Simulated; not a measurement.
The reference is InPd in the CsCl type structure (space group Pm-3m, No. 221; a = 3.306 Å; relaxed with 0.1 eV smearing). Axes: x, y, z lie along the cube axes.

The values are results of PBE (PAW; 420 eV plane waves; scalar-relativistic without spin-orbit coupling), not measurements.

It is then changed as follows: biaxial strain −0.50 %, plane normal [001], relaxed out of plane (Cartesian); in-plane vectors clamped, the third vector and the atoms free.

Q: What does the calculation give for the in-plane stress after the change?

A: The mean in-plane stress (compression positive) comes out as +0.3 GPa.

Q: Estimate the effect on the out-of-plane strain.

A: The out-of-plane strain comes out as +0.83 %.

Q: What happens to the energy relative to the base?

A: The energy stays essentially unchanged.

No phonon test of stability was made. The final runs are not spin-polarised.
